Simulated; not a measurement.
# Ti: response to strain

The parent structure is Ti (space group P6/mmm, No. 191; a = 4.581 Å, c = 2.832 Å; a cell from a computed database, its experimental status unchecked; relaxed with 0.1 eV smearing). Axes: x lies along a and z along c of the hexagonal cell.

Strains are applied to the cell and any free atomic positions relax; under biaxial strain the out-of-plane vector relaxes too; under stress the whole cell relaxes.

All numbers come from plane-wave PAW DFT at the PBE level (unnamed code 420 eV), spin-orbit coupling left out, earlier PAW set.

Notes on the quantities. energy relative to the base: free energy F.

```json
[
 {"variant": "base", "energy relative to the base": "0 meV/atom", "shortest interatomic distance": "2.645 Å"},
 {"variant": "biaxial strain −3.15 %, plane normal [001], relaxed out of plane", "energy relative to the base": "–", "shortest interatomic distance": "2.562 Å"},
 {"variant": "biaxial strain +2.05 %, plane normal [001], relaxed out of plane", "energy relative to the base": "–", "shortest interatomic distance": "2.699 Å"},
 {"variant": "isotropic strain −0.45 %", "energy relative to the base": "?", "shortest interatomic distance": "2.633 Å"},
 {"variant": "isotropic strain +2.30 %", "energy relative to the base": "+27 meV/atom", "shortest interatomic distance": "2.706 Å"},
 {"variant": "uniaxial strain ε_yy = −2.85 %", "energy relative to the base": "+8.8 meV/atom", "shortest interatomic distance": "?"},
 {"variant": "uniaxial strain ε_yy = +1.98 %", "energy relative to the base": "+3.9 meV/atom", "shortest interatomic distance": "2.659 Å"},
 {"variant": "uniaxial strain ε_yy = +2.79 %", "energy relative to the base": "+7.7 meV/atom", "shortest interatomic distance": "2.667 Å"},
 {"variant": "uniaxial stress, 2 GPa compression along z", "energy relative to the base": "+0.9 meV/atom", "shortest interatomic distance": "2.649 Å"},
 {"variant": "tensor shear ε_xz = −1.64 %", "energy relative to the base": "+3.0 meV/atom", "shortest interatomic distance": "2.645 Å"}
]
```

What belongs in the blanks?


- isotropic strain −0.45 %, energy relative to the base: +1.1 meV/atom
- uniaxial strain ε_yy = −2.85 %, shortest interatomic distance: 2.565 Å

Beyond what the load breaks, stability against distortions was not tested. The final runs are not spin-polarised. This is not the structure that Ti has at room temperature and ambient pressure.
